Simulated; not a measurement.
System: interstitial N in 3C silicon carbide (charge state -1). These are PBE, PAW (plane waves to 420 eV) values and carry that method's errors.

The input:

Input:
```yaml
crystal:
  lattice:
    - [8.76, 0.0, 0.0]
    - [0.0, 8.76, 0.0]
    - [0.0, 0.0, 8.76]
  atoms:
    - { symbol: Si, position: [-0.0006004, -0.0007662, -0.0007586] }
    - { symbol: Si, position: [-0.0290269, -0.0224897, 0.5224394] }
    - { symbol: Si, position: [-0.0003415, 0.5010757, -0.0017333] }
    - { symbol: Si, position: [-0.0006395, 0.5001739, 0.500178] }
    - { symbol: Si, position: [0.5006764, -0.0023704, -0.0026034] }
    - { symbol: Si, position: [0.5011475, -0.0006798, 0.4998014] }
    - { symbol: Si, position: [0.4995415, 0.4995368, -0.0004305] }
    - { symbol: Si, position: [0.5012634, 0.5030924, 0.5019513] }
    - { symbol: C, position: [0.1688196, 0.152562, 0.3425165] }
    - { symbol: C, position: [0.1241703, 0.1250475, 0.8740696] }
    - { symbol: C, position: [0.1241859, 0.6254518, 0.37454] }
    - { symbol: C, position: [0.1249666, 0.6244119, 0.8746725] }
    - { symbol: C, position: [0.6256466, 0.1249838, 0.374638] }
    - { symbol: C, position: [0.6225473, 0.1254735, 0.876636] }
    - { symbol: C, position: [0.6230317, 0.6238462, 0.3739423] }
    - { symbol: C, position: [0.6238279, 0.6243894, 0.8750201] }
    - { symbol: Si, position: [0.0016562, 0.2675154, 0.2405573] }
    - { symbol: Si, position: [-0.0021705, 0.2489453, 0.7494208] }
    - { symbol: Si, position: [-0.0020835, 0.7498052, 0.2503181] }
    - { symbol: Si, position: [-0.0017733, 0.7465544, 0.7530663] }
    - { symbol: Si, position: [0.5032238, 0.2512307, 0.2483371] }
    - { symbol: Si, position: [0.5005334, 0.251112, 0.7514555] }
    - { symbol: Si, position: [0.5004965, 0.7482376, 0.2481812] }
    - { symbol: Si, position: [0.4969186, 0.7483165, 0.7510117] }
    - { symbol: C, position: [0.1270968, 0.3777981, 0.1222346] }
    - { symbol: C, position: [0.1255208, 0.3732963, 0.6234579] }
    - { symbol: C, position: [0.1252368, 0.8751474, 0.1255065] }
    - { symbol: C, position: [0.1230853, 0.8739203, 0.6261829] }
    - { symbol: C, position: [0.6264914, 0.3757703, 0.1233566] }
    - { symbol: C, position: [0.6236624, 0.3763098, 0.6260269] }
    - { symbol: C, position: [0.6239865, 0.8739777, 0.123813] }
    - { symbol: C, position: [0.6209927, 0.8723518, 0.6268703] }
    - { symbol: Si, position: [0.2656997, -0.0078109, 0.2305897] }
    - { symbol: Si, position: [0.2491364, 0.0010814, 0.7489036] }
    - { symbol: Si, position: [0.2512854, 0.5025442, 0.2496328] }
    - { symbol: Si, position: [0.2491748, 0.5000649, 0.7492928] }
    - { symbol: Si, position: [0.7379611, -0.0005641, 0.2464812] }
    - { symbol: Si, position: [0.7428866, -0.0041565, 0.7566792] }
    - { symbol: Si, position: [0.7492114, 0.5006231, 0.2496897] }
    - { symbol: Si, position: [0.7493708, 0.4988298, 0.7518274] }
    - { symbol: C, position: [0.3810668, 0.1267099, 0.1189127] }
    - { symbol: C, position: [0.3762766, 0.1254936, 0.6248813] }
    - { symbol: C, position: [0.3744589, 0.6256297, 0.1230882] }
    - { symbol: C, position: [0.3725659, 0.625837, 0.624299] }
    - { symbol: C, position: [0.8750806, 0.1286191, 0.1229488] }
    - { symbol: C, position: [0.8680056, 0.1292541, 0.6405787] }
    - { symbol: C, position: [0.8755641, 0.6239019, 0.1245368] }
    - { symbol: C, position: [0.874057, 0.6226068, 0.6270224] }
    - { symbol: Si, position: [0.2508408, 0.250062, -0.0026876] }
    - { symbol: Si, position: [0.2650829, 0.2587691, 0.5083739] }
    - { symbol: Si, position: [0.2494371, 0.7496521, -0.0014225] }
    - { symbol: Si, position: [0.2485514, 0.7506588, 0.4988367] }
    - { symbol: Si, position: [0.7497718, 0.2493681, -0.0007342] }
    - { symbol: Si, position: [0.736623, 0.2531155, 0.5010518] }
    - { symbol: Si, position: [0.7490233, 0.7477316, 0.0008371] }
    - { symbol: Si, position: [0.7437555, 0.743588, 0.5033727] }
    - { symbol: C, position: [0.3820232, 0.3813265, 0.3730421] }
    - { symbol: C, position: [0.3742451, 0.3759729, 0.8738508] }
    - { symbol: C, position: [0.375801, 0.874201, 0.37405] }
    - { symbol: C, position: [0.3728531, 0.8752101, 0.8737424] }
    - { symbol: C, position: [0.8713558, 0.372813, 0.3796198] }
    - { symbol: C, position: [0.875665, 0.3746958, 0.8756156] }
    - { symbol: C, position: [0.8626294, 0.8716518, 0.3781814] }
    - { symbol: C, position: [0.8738156, 0.8723121, 0.8771634] }
    - { symbol: N, position: [0.0369512, 0.1109529, 0.3929929] }
  symmetry: { detect: false }
basis:
  ecutwfc: 420
  ecutrho_ratio: 4
  xc_grid: 2
kpoints:
  mp_grid: { grid: [2, 2, 2], shift: [0.5, 0.5, 0.5] }
hamiltonian:
  xc: pbe
  dispersion: none
  pseudopotentials: { kind: paw }
total_charge: -1
scf:
  occupations: { method: fermi_dirac, width: 0.01 }
  n_extra_bands: 14
  lower_state_search: "off"
relax:
  f_tol: 0.025
  max_steps: 70
  adjacent_minimum: "off"
  escape_saddle: false
output:
  forces: true
```

Output (shortened: later set-up and iteration lines, positions, band rows, forces cut):

```
Relaxation: its limit of steps is 70 (relax.max_steps)
WARN dft: RAYON_NUM_THREADS=4 ignored (pool sized by the plan → 4); use --threads N
Pseudopotentials: kind: paw
Pseudopotential: Si, paw, valence charge 4
Pseudopotential: C, paw, valence charge 4
Pseudopotential: N, paw, valence charge 5
Functional definition: PBE
Crystal: 65 atoms, lattice volume = 672.221 Å³
Basis set: ecut = 420 eV, 13205 PW (Γ), exchange–correlation on 120×120×120 points (8 copies of the dense FFT grid, shifted against one another)
Bands: 145, of which v1, the nominal top of the filled ones, is band 131 counted from 1 (130 counted from 0)
Symmetry: 1 space group operations
k-points: 4 of 8 (time reversal used)
Initial density: superposition of atomic densities (neutral atoms scaled as one to the charged cell's electrons …
Initial wavefunctions: pseudopotential atomic-orbital guess
Eigensolver: davidson
Functional: x = pbe(κ = 0.804, μ = 0.2195149727645171), c = pbe(β = 0.06672455060314922)
SCF iter   1: F=—  HF=-28756.511547 eV  |F-HF|=—  |Δ(HF+E_count)|=         —  Δρ=1.13e-2  dr2=2.12e0  ethr=1.77e-3  ⟨swp⟩=7.0  Hψ=2997  notcnv=0
all-band conjugate gradients solve this SCF's bands
preconditioner: auto → Resta (q_TF=auto, 2.332 Å⁻¹)
SCF iter   2: F=—  HF=-28756.308766 eV  |F-HF|=—  |Δ(HF+E_count)|=   2.03e-1  Δρ=1.21e-2  dr2=1.66e0  ethr=8.07e-4  ⟨swp⟩=3.0  Hψ=1271  notcnv=0  defer=31
SCF iter   3: F=—  HF=-28756.211053 eV  |F-HF|=—  |Δ(HF+E_count)|=   9.77e-2  Δρ=4.01e-3  dr2=2.64e-1  ethr=6.34e-4  ⟨swp⟩=2.0  Hψ=902  notcnv=0  defer=26
SCF iter   4: F=—  HF=-28756.192653 eV  |F-HF|=—  |Δ(HF+E_count)|=   1.84e-2  Δρ=5.07e-3  dr2=3.29e-1  ethr=1.01e-4  ⟨swp⟩=2.0  Hψ=668  notcnv=0  defer=32
SCF iter   5: F=—  HF=-28756.181529 eV  |F-HF|=—  |Δ(HF+E_count)|=   1.11e-2  Δρ=1.81e-3  dr2=4.10e-2  ethr=1.01e-4  ⟨swp⟩=1.0  Hψ=624  notcnv=0  defer=32
SCF iter   6: F=—  HF=-28756.179962 eV  |F-HF|=—  |Δ(HF+E_count)|=   1.57e-3  Δρ=5.24e-4  dr2=3.13e-3  ethr=1.56e-5  ⟨swp⟩=2.0  Hψ=565  notcnv=0  defer=32
SCF iter   7: F=—  HF=-28756.179315 eV  |F-HF|=—  |Δ(HF+E_count)|=   6.46e-4  Δρ=7.24e-5  dr2=4.34e-5  ethr=1.19e-6  ⟨swp⟩=2.0  Hψ=1072  notcnv=0  defer=32
SCF iter   8: F=-28756.179314 eV  HF=-28756.179320 eV  |F-HF|=6.08e-6  |Δ(HF+E_count)|=   4.58e-6  Δρ=3.23e-5  dr2=9.73e-6  ethr=5.96e-9  ⟨swp⟩=5.0  Hψ=2048  notcnv=0
SCF 1 converged in 8 iterations: F = -28756.179314 eV  dr2 = 9.73e-6
relax step   1: F+E_penalty+E_count = -28756.17931393 eV  Δ(F+E_penalty+E_count) = +0.000e0 eV  Δτ_max = 0.0000 Å  (8 SCF iters, dr2 threshold 1.56e-5 eV, accepted)
density extrapolation: transplant  |δρ|_rms = 7.507e-2 e/Å³  SAD shift = 1.867e-2 e/Å³
SCF 2 converged in 6 iterations: F = -28757.391373 eV  dr2 = 2.26e-6
relax step   2: F+E_penalty+E_count = -28757.39137251 eV  Δ(F+E_penalty+E_count) = -1.212e0 eV  Δτ_max = 0.0961 Å  (6 SCF iters, dr2 threshold 1.00e-4 eV, accepted)
density extrapolation: transplant  |δρ|_rms = 7.539e-2 e/Å³  SAD shift = 3.793e-2 e/Å³
SCF 3 converged in 6 iterations: F = -28757.580873 eV  dr2 = 4.77e-6
relax step   3: F+E_penalty+E_count = -28757.58087274 eV  Δ(F+E_penalty+E_count) = -1.895e-1 eV  Δτ_max = 0.2000 Å  (6 SCF iters, dr2 threshold 1.00e-4 eV, accepted)
density extrapolation: transplant  |δρ|_rms = 7.626e-2 e/Å³  SAD shift = 1.945e-2 e/Å³
SCF 4 converged in 5 iterations: F = -28757.974993 eV  dr2 = 3.50e-5
relax step   4: F+E_penalty+E_count = -28757.97499278 eV  Δ(F+E_penalty+E_count) = -3.941e-1 eV  Δτ_max = 0.1180 Å  (5 SCF iters, dr2 threshold 1.00e-4 eV, accepted)
density extrapolation: transplant  |δρ|_rms = 7.593e-2 e/Å³  SAD shift = 1.063e-2 e/Å³
SCF 5 converged in 5 iterations: F = -28757.982143 eV  dr2 = 1.30e-5
relax step   5: F+E_penalty+E_count = -28757.98214301 eV  Δ(F+E_penalty+E_count) = -7.150e-3 eV  Δτ_max = 0.0529 Å  (5 SCF iters, dr2 threshold 5.84e-5 eV, accepted)
density extrapolation: transplant  |δρ|_rms = 7.588e-2 e/Å³  SAD shift = 4.960e-3 e/Å³
SCF 6 converged in 4 iterations: F = -28757.998695 eV  dr2 = 2.52e-5
relax step   6: F+E_penalty+E_count = -28757.99869546 eV  Δ(F+E_penalty+E_count) = -1.655e-2 eV  Δτ_max = 0.0244 Å  (4 SCF iters, dr2 threshold 3.61e-5 eV, accepted)
SCF 7 converged in 4 iterations: F = -28757.998705 eV  dr2 = 5.28e-8
relax step   7: F+E_penalty+E_count = -28757.99870472 eV  Δ(F+E_penalty+E_count) = -9.255e-6 eV  Δτ_max = 0.0000 Å  (4 SCF iters, accepted)
density extrapolation: transplant  |δρ|_rms = 7.588e-2 e/Å³  SAD shift = 8.890e-3 e/Å³
SCF 8 converged in 7 iterations: F = -28758.000249 eV  dr2 = 1.73e-8
relax step   8: F+E_penalty+E_count = -28758.00024913 eV  Δ(F+E_penalty+E_count) = -1.544e-3 eV  Δτ_max = 0.0486 Å  (7 SCF iters, accepted)
density extrapolation: transplant  |δρ|_rms = 7.588e-2 e/Å³  SAD shift = 1.078e-2 e/Å³
SCF 9 converged in 5 iterations: F = -28758.002749 eV  dr2 = 3.03e-6
relax step   9: F+E_penalty+E_count = -28758.00274919 eV  Δ(F+E_penalty+E_count) = -2.500e-3 eV  Δτ_max = 0.0588 Å  (5 SCF iters, dr2 threshold 2.09e-5 eV, accepted)
density extrapolation: transplant  |δρ|_rms = 7.587e-2 e/Å³  SAD shift = 2.830e-2 e/Å³
SCF 10 converged in 6 iterations: F = -28757.955471 eV  dr2 = 1.89e-6
relax step  10: F+E_penalty+E_count = -28757.95547100 eV  Δ(F+E_penalty+E_count) = +4.728e-2 eV  Δτ_max = 0.1532 Å  (6 SCF iters, dr2 threshold 1.15e-5 eV, rejected (line search))
density extrapolation: transplant  |δρ|_rms = 7.589e-2 e/Å³  SAD shift = 1.531e-2 e/Å³
SCF 11 converged in 7 iterations: F = -28758.008214 eV  dr2 = 6.43e-8
relax step  11: F+E_penalty+E_count = -28758.00821410 eV  Δ(F+E_penalty+E_count) = -5.465e-3 eV  Δτ_max = 0.0750 Å  (7 SCF iters, accepted)
density extrapolation: transplant  |δρ|_rms = 7.587e-2 e/Å³  SAD shift = 4.322e-3 e/Å³
SCF 12 converged in 5 iterations: F = -28758.008896 eV  dr2 = 4.90e-7
relax step  12: F+E_penalty+E_count = -28758.00889563 eV  Δ(F+E_penalty+E_count) = -6.815e-4 eV  Δτ_max = 0.0233 Å  (5 SCF iters, dr2 threshold 1.80e-6 eV, accepted)
SCF 13 converged in 3 iterations: F = -28758.008896 eV  dr2 = 2.35e-8
relax step  13: F+E_penalty+E_count = -28758.00889582 eV  Δ(F+E_penalty+E_count) = -1.875e-7 eV  Δτ_max = 0.0000 Å  (3 SCF iters, accepted)
SCF converged after 3 iterations
Stability not checked (too_few_readings)
Free energy (F): -28758.008896 eV
Harris-Foulkes:  -28758.008896 eV  (|F-HF|=6.42e-9)
Internal energy: -28758.008896 eV  (E = F + TS)
E sigma→0 (E₀):  -28758.008896 eV
Fermi energy:    11.034639 eV
--- Per-component energies (eV) ---
  E_band       = 918.829072
  E_kinetic    = 4491.647946
  E_local      = -3675.604871  (includes V_loc(G=0)·N_el)
  E_nonlocal   = 1708.215116
  E_hartree    = 1148.616305
  E_xc         = -3445.321673
  E_vxc        = -3588.100518  (∫ρ·V_xc dr)
  E_paw        = -19714.789364  (= ΣΔE_a)
  E_vpaw       = -314.561823  (= ΣTr[D̂ρ^β])
  E_aug_tail   = 0.000484  (compensation charges beyond the density's cutoff)
  E_ewald      = -9270.772839
  E_smearing   = -0.000000  (= −TS)
  E_closure    = -0.000000  (closes the sum)
  E_deformation_potential = -17.964742  (in the stress; not in F)
  Σ components = -28758.008896   (vs F -28758.008896, Δ=0.00e0)
  [band-id]    e_kinetic+e_local+e_nonlocal+2·e_hartree+e_vxc+e_vpaw+e_augmentation_tail = 918.828943   (vs E_band 918.829072, Δ=-1.30e-4)
--- Band table ---
  band table: none
--- Relaxed structure (13 steps of the walk, 12 accepted, 0 SCFs on fresh bases) ---
```
